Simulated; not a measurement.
A computed series for KCl: response to strain

Start from KCl in the rock salt structure (space group Fm-3m, No. 225; a = 6.244 Å).

Strains are applied to the cell and any free atomic positions relax.

Computed with PBEsol, spin-orbit coupling left out.

Notes on the quantities. energy relative to the base: free energy F.

```csv
isotropic strain (%),energy relative to the base (meV/atom)
-5.54,60.8
-5.5,59.8
-4.84,45.0
-2.25,?
0,0.0
4.2,23.6
```

Fit ΔE = Aε² + Bε³ (ε in %) to the rows shown and predict the withheld row.

Least squares on the printed values gives A = 1.61 and B = -0.066 meV/atom (largest residual 0.2 meV/atom); this predicts 8.9 meV/atom, and the run gives 8.7 meV/atom, 0.2 lower.

Stability against distortions was not tested.
